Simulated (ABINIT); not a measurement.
## Sensitivity of a calculation on Ni3Pb2S2 (I2_13, 14 atoms in the cell) to its settings

```yaml
crystal:
  lattice:
    - [-4.01502, 4.01502, 4.01502]
    - [4.01502, -4.01502, 4.01502]
    - [4.01502, 4.01502, -4.01502]
  atoms:
    - { symbol: Ni, position: [0.49161, 0.75000, 0.24161] }
    - { symbol: Ni, position: [0.00839, 0.25000, 0.25839] }
    - { symbol: Ni, position: [0.24161, 0.49161, 0.75000] }
    - { symbol: Ni, position: [0.25839, 0.00839, 0.25000] }
    - { symbol: Ni, position: [0.75000, 0.24161, 0.49161] }
    - { symbol: Ni, position: [0.25000, 0.25839, 0.00839] }
    - { symbol: Pb, position: [0.99282, 0.50000, 0.00000] }
    - { symbol: Pb, position: [0.00000, 0.99282, 0.50000] }
    - { symbol: Pb, position: [0.50718, 0.50718, 0.50718] }
    - { symbol: Pb, position: [0.50000, 0.00000, 0.99282] }
    - { symbol: S, position: [0.52996, 0.50000, 0.00000] }
    - { symbol: S, position: [0.00000, 0.52996, 0.50000] }
    - { symbol: S, position: [0.97004, 0.97004, 0.97004] }
    - { symbol: S, position: [0.50000, 0.00000, 0.52996] }
```

Base run A: LDA (PW92), PAW (JTH v2.0 LDA PAW) (ABINIT), self-consistent single point.

Its settings: pseudos = [Ni.LDA_PW-JTH.xml, Pb.LDA_PW-JTH.xml, S.LDA_PW-JTH.xml]; ecut = 60 Ry; pawecutdg = 120 Ry; occopt = 3; tsmear = 0.1 eV; ngkpt = 3 3 3; nshiftk = 1; shiftk = 0.5 0.5 0.5; potentials = JTH v2.0 LDA PAW; nband = 115; kptopt = 1; nstep = 60; toldfe = 1e-09 Ha.

The starting cell comes from a database of computed structures (which also holds hypothetical and non-ambient phases and stackings), without a prior relaxation at this level. Spin polarisation is off, so a magnetic state, if there is one, cannot be reached. In the base run, with a pressure of about -9 GPa the cell is away from its equilibrium volume at this level.

ΔF is the free energy per atom less that of run A. 

These are the values that this program gave, and no reference: the one-centre exchange-correlation terms come from a truncated expansion.

```tsv
run	change	ΔF (meV/atom)	pressure (GPa)	largest force (eV/Å)
A	base	0.00	-8.77	0.266
B	nband: 115 → 98	0.00	-8.76	0.266
C	ecut: 60 Ry → 36 Ry; pawecutdg: 120 Ry → 72 Ry	574.8	-43.83	0.315
```

Run C against A: The free energy rises by 575 meV/atom, the pressure goes from -8.77 to -43.83 GPa and the largest force goes from 0.266 to 0.315 eV/Å.

Run B against A: The free energy hardly moves (within 1 meV/atom), the pressure hardly changes (-8.77 to -8.76 GPa) and the largest force stays at 0.266 eV/Å.
